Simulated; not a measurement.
Reference: Zn₂InGaO₅ (P6_3/mmc), PBEsol, rigid bands (plane waves, PAW, scalar-relativistic); axes and stresses refer to this cell.

```yaml
crystal:
  lattice:
    - [3.30260, 0.00000, 0.00000]
    - [-1.65130, 2.86014, 0.00000]
    - [0.00000, 0.00000, 22.35812]
  atoms:
    - { symbol: Zn, position: [0.33333, 0.66667, 0.63563] }
    - { symbol: Zn, position: [0.66667, 0.33333, 0.36437] }
    - { symbol: Zn, position: [0.66667, 0.33333, 0.13563] }
    - { symbol: Zn, position: [0.33333, 0.66667, 0.86437] }
    - { symbol: In, position: [0.00000, 0.00000, 0.50000] }
    - { symbol: In, position: [0.00000, 0.00000, 0.00000] }
    - { symbol: Ga, position: [0.00000, 0.00000, 0.75000] }
    - { symbol: Ga, position: [0.00000, 0.00000, 0.25000] }
    - { symbol: O, position: [0.33333, 0.66667, 0.54823] }
    - { symbol: O, position: [0.66667, 0.33333, 0.45177] }
    - { symbol: O, position: [0.66667, 0.33333, 0.04823] }
    - { symbol: O, position: [0.33333, 0.66667, 0.95177] }
    - { symbol: O, position: [0.00000, 0.00000, 0.66203] }
    - { symbol: O, position: [0.00000, 0.00000, 0.33797] }
    - { symbol: O, position: [0.00000, 0.00000, 0.16203] }
    - { symbol: O, position: [0.00000, 0.00000, 0.83797] }
    - { symbol: O, position: [0.33333, 0.66667, 0.75000] }
    - { symbol: O, position: [0.66667, 0.33333, 0.25000] }
```

The Seebeck coefficient, n-type 1e19 cm⁻³ is -115 μV/K, the hole conductivity mass comes out as 3.1 mₑ and the hole mass along z is 32 mₑ.

Q: Change: functional r2SCAN on the same cell. What happens to Seebeck coefficient, n-type 1e19 cm⁻³, hole conductivity mass, hole mass along z?

A: Seebeck coefficient, n-type 1e19 cm⁻³ rises in size to -129 μV/K; hole conductivity mass shrinks to 2.9 mₑ; hole mass along z goes up to 39 mₑ.

Masses are for dilute carriers at 300 K, harmonic means over directions unless an axis is named. Seebeck coefficients are for the stated density at 300 K, with one relaxation time for all states and whether or not that doping can be reached. Spin-orbit coupling is left out.

Computed structure with no diffraction record at hand here (it may be known, metastable or hypothetical): Zn2InGaO5 (P6_3/mmc).
